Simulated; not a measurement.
## CaScO2F (model structure, started from the SrVO2H type, P4/mmm, No. 123, 5 atoms in the cell): properties by level of theory

| level (code) | lattice constant a (Å) | lattice parameter c (Å) | bulk modulus B0 (GPa) | cohesive energy (eV/atom) | band gap (eV) |
|---|---|---|---|---|---|
| LDA | 4.018 | 3.908 | 145 | 6.84 | 2.81 |
| PBEsol | 4.061 | 3.959 | 132 | 6.25 | 2.76 |
| r²SCAN | 4.075 | 3.972 | 135 | 6.06 | 3.43 |

Computed values are for a static lattice.  Each level is taken at its own relaxed cell. Cutoffs differ between the levels. The program's density-functional and Hartree–Fock values are scalar-relativistic unless marked +SOC, with PAW data made under PBE.

Caveats: the bulk modulus is −V dP/dV from two relaxed cells at ±2 % in volume (LDA, PBEsol, r²SCAN). The program's density-functional and Hartree–Fock values are scalar-relativistic unless marked +SOC, with PAW data made under PBE.

Free atoms are spin-polarised, in the lowest state found; at levels without +SOC their spin–orbit coupling is left out.

Computed values are for the static lattice.

A model structure was made by putting elements into a prototype or built by hand; it is no filed structure, need not be a known phase, and can be a saddle point held by its symmetry.

The program is a quantum-chemistry and plane-wave code.
